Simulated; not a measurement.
A 65-atom cell of Be on the B site + 1 H in zinc-blende BAs, charge 0, off equilibrium (a step of a relaxation). Calculation: PBE, PAW (plane waves to 420 eV). 2×2×2 shifted k-points, no spin polarisation. The relaxation began from host sites, with small random moves. Other starts of this defect can end lower.

```
65
Lattice="9.619 0.000 0.000 0.000 0.000 -9.619 0.000 9.619 0.000" Properties=species:S:1:pos:R:3 pbc="T T T"
Be    -0.007     0.055     0.023
B     -0.043     2.365    -2.419
B      2.378     2.427    -0.049
B      2.384     0.056    -2.412
As     1.145     3.620    -1.214
As     1.194     1.215    -3.665
As     3.604     1.161    -1.159
As     3.608     3.599    -3.610
B     -0.006     4.804    -0.004
B     -0.025     7.250    -2.364
B      2.396     7.156    -0.013
B      2.407     4.814    -2.397
As     1.153     8.392    -1.178
As     1.208     6.015    -3.613
As     3.613     6.012    -1.209
As     3.602     8.411    -3.602
B     -0.009     0.000    -4.809
B      0.024     2.352    -7.229
B      2.396     2.406    -4.812
B      2.388     0.023    -7.267
As     1.210     3.604    -6.009
As     1.209     1.257    -8.393
As     3.614     1.197    -6.014
As     3.612     3.601    -8.421
B      0.007     4.810    -4.814
B      0.013     7.273    -7.218
B      2.412     7.210    -4.813
B      2.401     4.818    -7.214
As     1.202     8.390    -5.958
As     1.165     5.995    -8.373
As     3.610     6.004    -6.009
As     3.663     8.415    -8.437
B      4.803     0.006    -0.002
B      4.809     2.412    -2.410
B      7.229     2.349     0.016
B      7.163    -0.019    -2.381
As     6.005     3.609    -1.196
As     6.008     1.206    -3.600
As     8.384     1.184    -1.155
As     8.424     3.602    -3.606
B      4.810     4.814     0.008
B      4.806     7.206    -2.402
B      7.270     7.236     0.000
B      7.216     4.816    -2.399
As     6.008     8.358    -1.192
As     6.014     6.021    -3.606
As     8.452     5.963    -1.201
As     8.410     8.369    -3.571
B      4.804     0.005    -4.814
B      4.816     2.407    -7.209
B      7.219     2.406    -4.817
B      7.247     0.037    -7.248
As     6.012     3.602    -6.005
As     5.983     1.215    -8.365
As     8.438     1.258    -6.004
As     8.378     3.563    -8.403
B      4.801     4.811    -4.811
B      4.802     7.215    -7.209
B      7.212     7.222    -4.806
B      7.220     4.810    -7.221
As     6.013     8.423    -6.006
As     6.004     6.007    -8.418
As     8.409     6.011    -6.006
As     8.461     8.445    -8.445
H     -0.905     0.887     0.953
```

Which atoms (counted from 1) feel the largest forces, and how much energy is released by the end of this relaxation?


```json
[
 {"atom": "As64", "Fx": "-1.48", "Fy": "-1.11", "Fz": "1.45", "size (eV/Å)": "2.35"},
 {"atom": "As39", "Fx": "-0.81", "Fy": "0.67", "Fz": "-2.09", "size (eV/Å)": "2.34"},
 {"atom": "B18", "Fx": "-0.12", "Fy": "1.56", "Fz": "0.78", "size (eV/Å)": "1.75"},
 {"atom": "H65", "Fx": "1.04", "Fy": "-1.00", "Fz": "-0.88", "size (eV/Å)": "1.69"},
 {"atom": "As13", "Fx": "1.51", "Fy": "0.10", "Fz": "-0.64", "size (eV/Å)": "1.64"}
]
```
Relaxation lowers the energy by 2.09 eV.
